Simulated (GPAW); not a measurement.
GPAW 25.7.0, DFT, PBE, plane waves, PAW datasets of gpaw-data 1.0.1: rock-salt TiC (Ti4C4), 8 atoms. Basis and mesh were picked for this test and aren't claimed converged.

```json
{
  "cell": "4.33, 4.33, 4.33 Å; 90, 90, 90°",
  "task": "scf",
  "mode.name": "pw",
  "mode.ecut": "500 eV",
  "xc": "PBE",
  "k mesh": "6×6×6",
  "kpts.gamma": "true",
  "occupations.name": "fermi-dirac",
  "occupations.width": "0.1 eV",
  "convergence.density (electrons an electron)": "1e-05",
  "maxiter": "150",
  "parallel.band": "1",
  "parallel.sl_auto": "false",
  "parallel.augment_grids": "true",
  "eigensolver.name": "dav (default)",
  "eigensolver.niter": "2 (default)",
  "mixer.backend": "pulay (default)",
  "mixer.method": "separate (default)",
  "mixer.beta": "0.05 (default)",
  "mixer.nmaxold": "5 (default)",
  "mixer.weight": "50 (default)",
  "convergence.eigenstates (eV² an electron)": "4e-08 (default)",
  "convergence.energy (eV an electron)": "0.0005 (default)",
  "k-points after symmetry": "20",
  "bands": "43",
  "electrons": "64",
  "plane_waves": "2103",
  "coarse_grid": "24*24*24",
  "symmetry_operations": "48"
}
```

Machine: one whole node, AMD EPYC (Zen 5), 96 cores on 1 socket, no SMT, 12 L3 cache groups.

Times are wall-clock medians of two to five repeats, from the common launch until the last copy ends, with nothing else on the machine. Processes are pinned to neighbouring cores unless said otherwise. The build: conda-forge: Open MPI, OpenMP, OpenBLAS, FFTW, ScaLAPACK, ELPA; another build can shift the numbers. Scratch files lie in a memory file system.

Ways to fill 96 cores (the node offers 329 GiB):
- 96 ranks, parallel.kpt = 12, parallel.domain = 8
- 4 copies of 24 ranks, parallel.kpt = 12, parallel.domain = 2
- 24 copies of 4 ranks, parallel.kpt = 4, parallel.domain = 1
- 6 copies of 16 ranks, parallel.kpt = 8, parallel.domain = 2
- 2 copies of 48 ranks, parallel.kpt = 12, parallel.domain = 4
- 12 copies of 8 ranks, parallel.kpt = 8, parallel.domain = 1
- 48 copies of 2 ranks, parallel.kpt = 2, parallel.domain = 1

Q: Which packing maximises jobs per hour, and what does it cost in the time of one job?

A: 48 copies of 2 ranks, parallel.kpt = 2, parallel.domain = 1: 4000 jobs an hour; within 8 % of it: 24 copies of 4 ranks, parallel.kpt = 4, parallel.domain = 1. At the low end 96 ranks, parallel.kpt = 12, parallel.domain = 8 gives 620. The best is the narrowest job tried, and narrower ones have no timing here. Of these packings, 96 ranks, parallel.kpt = 12, parallel.domain = 8 finishes one job soonest (5.8 s against 43 s), but 24 ranks alone on the node, parallel.kpt = 12, parallel.domain = 2, are about as fast (5.7 s). Alone on the node, 4 ranks takes 14 s; beside 23 other copies 22 s.

```tsv
way	time till all copies end	jobs an hour	memory in all, scratch files included
48 copies of 2 ranks, parallel.kpt = 2, parallel.domain = 1	43 s	4000	16 GiB
24 copies of 4 ranks, parallel.kpt = 4, parallel.domain = 1	22 s	4000	14 GiB
12 copies of 8 ranks, parallel.kpt = 8, parallel.domain = 1	14 s	3100	13 GiB
6 copies of 16 ranks, parallel.kpt = 8, parallel.domain = 2	12 s	1800	11 GiB
4 copies of 24 ranks, parallel.kpt = 12, parallel.domain = 2	8.5 s	1700	11 GiB
2 copies of 48 ranks, parallel.kpt = 12, parallel.domain = 4	6.3 s	1100	9.4 GiB
96 ranks, parallel.kpt = 12, parallel.domain = 8	5.8 s	620	8.7 GiB
```

1 planned setting was not run, for want of time.
